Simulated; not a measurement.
Starting structure for a constructed model of the (111) surface of fcc Ir, (√3x√3)R30° layer of Sn, one a cell, on the site that continues the host's stacking (bottom of the slab: a bare face, its two planes held).

```yaml
crystal:
  lattice:
    - [4.10580, 2.37048, 0.00000]
    - [-4.10580, 2.37048, 0.00000]
    - [0.00000, 0.00000, 30.00000]
  atoms:
    - { symbol: Ir, position: [0.00000, 0.66667, 0.27283] }
    - { symbol: Ir, position: [0.33333, 0.33333, 0.27283] }
    - { symbol: Ir, position: [0.66667, 0.00000, 0.27283] }
    - { symbol: Ir, position: [0.00000, 0.33333, 0.34733] }
    - { symbol: Ir, position: [0.33333, 0.00000, 0.34733] }
    - { symbol: Ir, position: [0.66667, 0.66667, 0.34733] }
    - { symbol: Ir, position: [0.00000, 0.00000, 0.42183] }
    - { symbol: Ir, position: [0.33333, 0.66667, 0.42183] }
    - { symbol: Ir, position: [0.66667, 0.33333, 0.42183] }
    - { symbol: Ir, position: [0.00000, 0.66667, 0.49633] }
    - { symbol: Ir, position: [0.33333, 0.33333, 0.49633] }
    - { symbol: Ir, position: [0.66667, 0.00000, 0.49633] }
    - { symbol: Ir, position: [0.00000, 0.33333, 0.57082] }
    - { symbol: Ir, position: [0.33333, 0.00000, 0.57082] }
    - { symbol: Ir, position: [0.66667, 0.66667, 0.57082] }
    - { symbol: Ir, position: [0.00000, 0.00000, 0.64532] }
    - { symbol: Ir, position: [0.33333, 0.66667, 0.64532] }
    - { symbol: Ir, position: [0.66667, 0.33333, 0.64532] }
    - { symbol: Sn, position: [0.00000, 0.66667, 0.72717] }
```

Computed with PBE (plane waves to 420 eV, PAW).

Model: 19-atom slab, 13.6 Å thick at the start with caps and adatoms (thin: gaps and levels are the slab's own), 9x9x1 mesh, Fermi-Dirac 0.1 eV, dipole correction, 6 atoms held, the rest relaxed; start symmetry kept, larger cells not searched; no spin, no spin-orbit, no U. Held atoms (counted from 1): 1, 2, 3, 4, 5, 6.

### Question
Which atoms move most when this structure relaxes, how far, and what energy is gained?

### Answer
the energy falls by 0.26 eV. It is one candidate, not shown to be the stable structure of the face. Moves over a fifth of the largest (Å, atoms counted from 1):

```
atom    Δx    Δy     Δz
----  ----  ----  -----
Sn19  0.00  0.00  -0.27
```

Path of the relaxation:

```tsv
step	E − E_final (eV)	largest force component (eV/Å)
1	0.260	1.866
2	0.019	0.269
3	0.004	0.164
4	0.000	0.019
5	0.000	0.019
```
